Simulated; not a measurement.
Starting structure for a constructed model of the (000-1) surface of wurtzite CdS, S-terminated, 2x2 Al adatom at T4 (bottom of the slab: 2 H on 4 bottom sites).

```yaml
crystal:
  lattice:
    - [8.39264, 0.00000, 0.00000]
    - [-4.19632, 7.26824, 0.00000]
    - [0.00000, 0.00000, 31.00000]
  atoms:
    - { symbol: Cd, position: [0.33333, 0.16667, 0.31962] }
    - { symbol: Cd, position: [0.83333, 0.16667, 0.31962] }
    - { symbol: Cd, position: [0.33333, 0.66667, 0.31962] }
    - { symbol: Cd, position: [0.83333, 0.66667, 0.31962] }
    - { symbol: S, position: [0.16667, 0.33333, 0.34683] }
    - { symbol: S, position: [0.66667, 0.33333, 0.34683] }
    - { symbol: S, position: [0.16667, 0.83333, 0.34683] }
    - { symbol: S, position: [0.66667, 0.83333, 0.34683] }
    - { symbol: Cd, position: [0.16667, 0.33333, 0.42977] }
    - { symbol: Cd, position: [0.66667, 0.33333, 0.42977] }
    - { symbol: Cd, position: [0.16667, 0.83333, 0.42977] }
    - { symbol: Cd, position: [0.66667, 0.83333, 0.42977] }
    - { symbol: S, position: [0.33333, 0.16667, 0.45698] }
    - { symbol: S, position: [0.83333, 0.16667, 0.45698] }
    - { symbol: S, position: [0.33333, 0.66667, 0.45698] }
    - { symbol: S, position: [0.83333, 0.66667, 0.45698] }
    - { symbol: Cd, position: [0.33333, 0.16667, 0.53991] }
    - { symbol: Cd, position: [0.83333, 0.16667, 0.53991] }
    - { symbol: Cd, position: [0.33333, 0.66667, 0.53991] }
    - { symbol: Cd, position: [0.83333, 0.66667, 0.53991] }
    - { symbol: S, position: [0.16667, 0.33333, 0.56712] }
    - { symbol: S, position: [0.66667, 0.33333, 0.56712] }
    - { symbol: S, position: [0.16667, 0.83333, 0.56712] }
    - { symbol: S, position: [0.66667, 0.83333, 0.56712] }
    - { symbol: Cd, position: [0.16667, 0.33333, 0.65006] }
    - { symbol: Cd, position: [0.66667, 0.33333, 0.65006] }
    - { symbol: Cd, position: [0.16667, 0.83333, 0.65006] }
    - { symbol: Cd, position: [0.66667, 0.83333, 0.65006] }
    - { symbol: S, position: [0.33333, 0.16667, 0.67727] }
    - { symbol: S, position: [0.83333, 0.16667, 0.67727] }
    - { symbol: S, position: [0.33333, 0.66667, 0.67727] }
    - { symbol: S, position: [0.83333, 0.66667, 0.67727] }
    - { symbol: H, position: [0.33333, 0.16667, 0.26123] }
    - { symbol: H, position: [0.83333, 0.66667, 0.26123] }
    - { symbol: Al, position: [0.16667, 0.33333, 0.73877] }
```

These are PBE (plane waves to 420 eV, PAW) values and carry that method's errors.

Slab: 35 atoms, 14.8 Å thick at the start with caps and adatoms; k 3x3x1, smearing 0.025 eV, dipole-corrected; 8 atoms held, the rest relaxed; symmetry of the start imposed; spin-polarised, no spin-orbit, no U. Held atoms (counted from 1): 9, 10, 11, 12, 13, 14, 15, 16.

Task: Which atoms move most when this structure relaxes, how far, and what energy is gained?

Result: the energy falls by 2.66 eV; 3 Al–S bonds formed. The run ends with a moment of 1.0 μB a cell, a value that depends on the mesh. In PBE it lies 0.11 eV a 1x1 cell over the lowest computed structure of the same composition (2x2 Al adatom at H3). Moves over a fifth of the largest (Å, atoms counted from 1):

| atom | Δx | Δy | Δz |
|---|---|---|---|
| Al35 | 0.00 | 0.00 | -0.76 |
| Cd25 | 0.00 | 0.00 | -0.73 |
| Cd2 | -0.05 | 0.02 | 0.60 |
| Cd3 | -0.04 | 0.03 | 0.60 |
| S21 | -0.01 | 0.00 | -0.55 |
| Cd4 | 0.13 | -0.07 | -0.43 |
| Cd1 | 0.12 | -0.07 | -0.42 |
| S32 | 0.00 | 0.00 | 0.40 |
| H34 | 0.00 | 0.00 | -0.32 |
| H33 | -0.01 | 0.01 | -0.31 |
| S29 | -0.25 | 0.14 | 0.01 |
| S30 | 0.24 | 0.14 | 0.01 |
| S31 | 0.00 | -0.28 | 0.01 |
| Cd26 | 0.00 | 0.14 | 0.23 |
| Cd27 | -0.12 | -0.07 | 0.23 |
| Cd28 | 0.12 | -0.07 | 0.23 |
| S22 | -0.01 | 0.01 | 0.15 |
| S23 | -0.01 | 0.00 | 0.15 |

Path of the relaxation:

```tsv
step	E − E_final (eV)
1	2.657
2	1.756
3	0.987
4	0.462
6	0.019
7	0.003
8	0.000
9	0.000
```
